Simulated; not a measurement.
**Short convergence ladders for InP (R3m, 2 atoms in the cell)**

```
CELL_PARAMETERS angstrom
      0.00000     2.92619     2.92619
      2.92619     0.00000     2.92619
      2.92619     2.92619     0.00000
ATOMIC_POSITIONS crystal
  In 0.00493 0.00493 0.00493
  P  0.25000 0.25000 0.25000
```

Base method: LDA (PW92), PAW files made with PBE (plane waves).

Base settings: basis.ecutwfc = 420 eV; kpoints.mp_grid.grid = 7 7 7; hamiltonian.xc = lda; hamiltonian.pseudopotentials = {kind: paw} (the program's default PAW files); scf.occupations.method = fermi_dirac; scf.occupations.width = 0.02 eV.

The count of work is k-points × plane waves × bands × iterations; it is no time. 

**The cutoff for other potential files**

Level: DFT, LDA (PW92), plane waves, harder PAW files (source: dft) made with PBE.

In this ladder: hamiltonian.pseudopotentials = {kind: paw, source: dft}.

The second cell is the first with its lattice scaled by 0.98.

The mesh stays at the base's, so the ladder's end is converged at best in this setting alone.

The first pressure column holds the program's estimate of the finite-basis (Pulay) stress, which hides part of the cutoff error; the other is without it.

Only quantities that move along the ladder and can be compared are tabulated.

```tsv
basis.ecutwfc	free energy less the last step's (meV/atom)	energy of the compressed cell less the first (meV/atom)	pressure (GPa)	pressure without the Pulay estimate (GPa)	largest difference of a force vector from the last step's (eV/Å)	count of work / last
320 eV	8097.70	-90.86	-1.79	-248.04	0.008	0.11
390 eV	1638.65	5.07	-1.18	-64.72	0.003	0.13
495 eV	119.67	11.14	-0.88	-7.65	0.001	0.20
605 eV	4.78	12.61	-0.85	-1.23	0.000	0.28
710 eV	0.58	12.63	-0.85	-0.86	0.000	0.35
850 eV	0.36	12.63	-0.85	-0.85	0.000	0.45
1065 eV	0.14	12.63	-0.85	-0.85	0.000	0.63
1420 eV	0.00	12.63	-0.85	-0.85	0.000	1.0
```

Coarsest basis.ecutwfc that holds the pressure without the Pulay estimate within 1 GPa of the last step, with all finer ones: 605 eV, at 0.28 of the last step's count of work; the step before is off by 6.8 GPa.

Coarsest basis.ecutwfc that holds the pressure within 0.1 GPa of the last step, with all finer ones: 495 eV, at 0.20 of the last step's count of work; the step before is off by 0.33 GPa.

Coarsest basis.ecutwfc that holds the forces within 0.005 eV/Å of the last step, with all finer ones: 390 eV, at 0.13 of the last step's count of work; the step before is off by 0.008 eV/Å.

The energy difference between the two cells stays within 1 meV/atom of the last step's from 605 eV on, the total only from 710 eV on: much of the error is common to both cells and cancels.

At the lowest cutoff the pressure without the Pulay estimate lies 247 GPa under the last step's, the usual sign of Pulay stress in an incomplete plane-wave basis.

**The relaxed cell against the cutoff**

On InP (F-43m, 2 atoms in the cell): atoms on their sites.

In this ladder: relax = cell and atoms.

The mesh stays at the base's, so the ladder's end is converged at best in this setting alone.

Only quantities that move along the ladder and can be compared are tabulated.

```tsv
basis.ecutwfc	relaxed volume (Å³/atom)	relaxation steps
210 eV	24.691	20
250 eV	24.691	11
295 eV	24.725	8
355 eV	24.733	4
420 eV	24.726	4
505 eV	24.725	4
630 eV	24.725	4
840 eV	24.725	4
```

Coarsest basis.ecutwfc that holds the relaxed volume within 0.025 Å³/atom of the last step, with all finer ones: 295 eV; the step before is off by 0.034 Å³/atom.

On the base run: the starting cell has typed, rounded lattice constants, without a prior relaxation at this level. Its lattice was rescaled by up to half a per cent. One atom was moved a little off its site on purpose.

Keys are those of the program.
